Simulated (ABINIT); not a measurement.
**Equation of state of diamond-structure C (space group 227): energy against volume (ABINIT, LDA)**

```
C
1.0
    0.00000     1.71413     1.71413
    1.71413     0.00000     1.71413
    1.71413     1.71413     0.00000
C
2
Direct
  0.50000   0.50000   0.50000
  0.75000   0.75000   0.75000
```

Level of theory: LDA (PW92), norm-conserving pseudopotentials (PseudoDojo nc-sr-04 LDA standard) (plane waves; ABINIT). Settings: pseudos = [C.upf]; ecut = 1442 eV; occopt = 3; tsmear = 0.00036749 Ha; ngkpt = 16 16 16; nshiftk = 1; shiftk = 0 0 0; potentials = PseudoDojo nc-sr-04 LDA standard; nband = 9; kptopt = 1; nstep = 50; tolvrs = 1e-12. The cell above is the first row's. The rows scale it uniformly. In all rows fractional positions and the k mesh are held. E is the free energy at the stated smearing, counted from the lowest row.

| V (Å^3/atom) | E (meV/atom) |
|---|---|
| 5.037 | 74.50 |
| 5.146 | 43.62 |
| 5.256 | 21.46 |
| 5.365 | 7.27 |
| 5.475 | 0.33 |
| 5.584 | 0.00 |
| 5.694 | 5.71 |
| 5.803 | 16.92 |
| 5.912 | ? |

The 8 complete rows are fitted with the third-order Birch-Murnaghan form, a cubic in V^(-2/3), E against V. With u = V^(-2/3) - 0.324, the rows have u = 0.016318, 0.011496, 0.006798, 0.002302, -0.002083, -0.006286, -0.010391, -0.014331. Least squares gives E = 2.781 + 1549.93·u + 175678·u² - 86185·u³. Residuals (row less fit): 0.023, -0.065, 0.051, -0.009, 0.014, -0.001, -0.031, 0.017; standard error 0.047 (degrees of freedom: 4). Its minimum lies at u = -0.004397, so V0 = (0.319603)^(-3/2) = 5.535. There d²E/du² = 353600 and d³E/du³ = -517100, so B0 = (4/9) × 5.535^(-7/3) × 353600 × 0.160218 = 465 GPa (the last factor turns the table's units into GPa), and B0' = 4 + (2/3) × 0.319603 × (-517100)/353600 = 3.7. The program's pressures in the fitted runs (not shown) pass through zero at V = 5.53, 0.00 % from this V0.

### Question
Predict the withheld E at V = 5.912 from the fit, and compare with the calculation.

### Answer
u = -0.018149, so E = 2.781 + 1549.93 × (-0.018149) + 175678 × (-0.018149)² - 86185 × (-0.018149)³ = 33.032 meV/atom. The calculation gives 33.16 meV/atom, 0.128 meV/atom above the prediction (0.2 % of the range of E in the table). The row lies outside the fitted rows, so this is an extrapolation. From the scatter of the fitted rows alone, a prediction at this place has a standard error of 0.114 meV/atom, so the miss is 1.1 times that.

Carrying the step between the two nearest rows on in a straight line would have given 28.13, off by 5.03; series whose last step already gives the withheld value aren't shown. The scan was laid around a cell of about the measured size, scaled by a guess for this functional. The runs keep the symmetry of the cell, so they don't test it for distortions. Cutoffs and mesh are single choices, not tested for convergence of this quantity. Series with a scatter that would blur these digits, or in which a gap closes, are not shown. Nor are scans whose minimum lies at an end fitted in this form.
